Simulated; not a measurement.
Reference: AlAs (F-43m), r2SCAN with spin-orbit coupling, rigid bands (plane waves, PAW); axes and stresses refer to this cell.

```yaml
crystal:
  lattice:
    - [0.00000, 2.83821, 2.83821]
    - [2.83821, 0.00000, 2.83821]
    - [2.83821, 2.83821, 0.00000]
  atoms:
    - { symbol: Al, position: [0.00000, 0.00000, 0.00000] }
    - { symbol: As, position: [0.75000, 0.75000, 0.75000] }
```

The Seebeck coefficient, n-type 1e19 cm⁻³ is -264 μV/K and the hole conductivity mass comes out as 0.59 mₑ. The electron conductivity mass comes out as 0.33 mₑ.

```
Change                                                        Seebeck coefficient, n-type 1e19 cm⁻³  hole conductivity mass  electron conductivity mass
------------------------------------------------------------  -------------------------------------  ----------------------  --------------------------
hydrostatic pressure -2 GPa                                                               -267 μV/K                       ?                     0.34 mₑ
uniaxial stress along [110] of -1 GPa (compression positive)                              -249 μV/K                 0.58 mₑ                     0.33 mₑ
uniaxial stress along [110] of 1 GPa (compression positive)                                       ?                 0.53 mₑ                           ?
uniaxial stress along [111] of -2 GPa (compression positive)                              -266 μV/K                 0.52 mₑ                     0.33 mₑ
uniaxial stress along [111] of 1 GPa (compression positive)                               -264 μV/K                       ?                     0.33 mₑ
```

Fill in the missing entries.


- hydrostatic pressure -2 GPa, hole conductivity mass: 0.60 mₑ
- uniaxial stress along [110] of 1 GPa (compression positive), Seebeck coefficient, n-type 1e19 cm⁻³: -256 μV/K
- uniaxial stress along [110] of 1 GPa (compression positive), electron conductivity mass: 0.33 mₑ
- uniaxial stress along [111] of 1 GPa (compression positive), hole conductivity mass: 0.53 mₑ

Masses are for dilute carriers at 300 K, harmonic means over directions unless an axis is named. Seebeck coefficients are for the stated density at 300 K, with one relaxation time for all states and whether or not that doping can be reached. Stresses and pressures are the targets of the relaxation.  The structure type is held under load, also where the real crystal would transform.
